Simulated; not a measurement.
Run on hypothetical zincblende SnTe (F-43m, 2 atoms in the cell; real SnTe is rock salt at room temperature): dielectric-response calculation.

Method: LDA (PW92), default PAW files made with PBE (plane waves).

```xyz
2
Lattice="0.0000 3.5931 3.5931 3.5931 0.0000 3.5931 3.5931 3.5931 0.0000" Properties=species:S:1:pos:R:3 pbc="T T T"
Sn     0.0000     0.0000     0.0000
Te     5.3896     5.3896     5.3896
```

Reference input (self-consistent single point, DFT, LDA (PW92), plane waves, default PAW files made with PBE): basis.ecutwfc = 420 eV; kpoints.mp_grid.grid = 6 6 6; hamiltonian.xc = lda; hamiltonian.pseudopotentials = {kind: paw} (the program's default PAW files); scf.occupations.method = gaussian; scf.occupations.width = 0.1 eV. This run's input differs from it in these lines:

Input:
```diff
@@ -12,3 +12,3 @@
 kpoints:
-  mp_grid: { grid: [6, 6, 6] }
+  mp_grid: { grid: [15, 15, 15] }
 hamiltonian:
@@ -17,7 +17,5 @@
 scf:
-  occupations: { method: gaussian, width: 0.1 }
-output:
-  forces: true
-  eigenvalues: true
-  stress: true
+  occupations: { method: fixed }
+dielectric:
+  field_mesh: kpoints
```

Output (repeated stretches shortened):

```
SCF iter   1: F=—  HF=-12706.467288 eV  |F-HF|=—  |Δ(HF+E_count)|=         —  Δρ=4.47e-3  dr2=1.36e-2  ethr=1.77e-3  ⟨swp⟩=5.0  Hψ=41556  notcnv=0  defer=785
all-band conjugate gradients solve this SCF's bands
preconditioner: auto → none
SCF iter   2: F=—  HF=-12706.461296 eV  |F-HF|=—  |Δ(HF+E_count)|=   5.99e-3  Δρ=1.76e-3  dr2=2.56e-3  ethr=4.53e-5  ⟨swp⟩=3.1  Hψ=18868  notcnv=0  defer=997
   [... lines left out ...]
SCF iter   6: F=—  HF=-12706.460332 eV  |F-HF|=—  |Δ(HF+E_count)|=   3.82e-6  Δρ=2.52e-5  dr2=3.58e-7  ethr=1.75e-8  ⟨swp⟩=2.0  Hψ=16798  notcnv=0
SCF iter   7: F=—  HF=-12706.460331 eV  |F-HF|=—  |Δ(HF+E_count)|=   7.46e-7  Δρ=7.57e-6  dr2=3.13e-8  ethr=1.19e-9  ⟨swp⟩=2.0  Hψ=15125  notcnv=0
SCF iter   8: F=—  HF=-12706.460331 eV  |F-HF|=—  |Δ(HF+E_count)|=   2.29e-8  Δρ=9.15e-7  dr2=3.97e-10  ethr=1.04e-10  ⟨swp⟩=2.2  Hψ=17108  notcnv=0
SCF iter   9: F=-12706.460331 eV  HF=-12706.460331 eV  |F-HF|=1.82e-12  |Δ(HF+E_count)|=  3.24e-10  Δρ=3.33e-8  dr2=8.69e-13  ethr=1.00e-12  ⟨swp⟩=4.4  Hψ=36443  notcnv=0
SCF 1 converged in 9 iterations: F = -12706.460331 eV  dr2 = 8.69e-13
WARN: response: filled and empty bands overlap between k-points by at least 0.036653 eV. The response is that of the bands as a fill by count takes them …
DFPT response loops at Γ: preconditioner auto → none (the input reference at scf.mixing.eps_inf says where Resta's filter doesn't serve); β = 0.50 …
Free energy (F): -12706.460331 eV
Internal energy: -12706.460331 eV  (E = F + TS)
E sigma→0 (E₀):  -12706.460331 eV
Fermi energy:    4.795601 eV
--- Dielectric response (ions clamped): 1 representative field direction + reference, on 512 of 3375 k-points (Σ response iterations 8) ---
   [... lines left out ...]
         0.00000    2.13565   -0.00000
         0.00000   -0.00000    2.13565
    site 1:
        -2.13565    0.00000    0.00000
        -0.00000   -2.13565    0.00000
        -0.00000    0.00000   -2.13565
  Z* charge neutrality: 4.469e-5 e pre-enforcement
  k-mesh period / interband length: 76.2 Å / 3.39 Å = 22.52 at k = (0.1333, 0.4667, -0.4000), direct gap 0.855 eV — 14 or more, which is no proof of convergence
```

The run converged in 9 iterations. 

Summary of the result:
* **Free energy E − TS (on the zero of these files)**: -12706.4603 eV
* **Top of the valence band (on the code's own zero)**: 4.80 eV
* **Gap on the k-point mesh**: 0.02 eV (not a true gap: between the mesh points filled and empty bands overlap by at least 0.036653 eV, so the cell is a semimetal at this level)
* **ε∞ at this k-point mesh, for bands filled by count (interband part only, no free carriers), which may be far from converged (xx, yy, zz)**: 14.0, 14.0, 14.0
* **Born charges at this mesh (mean of the diagonal, e)**: Sn 2.14, Te -2.14

The starting cell comes from a database of computed structures (which also holds hypothetical and non-ambient phases and stackings), without a prior relaxation at this level. Its lattice was rescaled by up to half a per cent. Spin-orbit coupling is off.

Cost on one core of a shared machine: roughly 4 min.
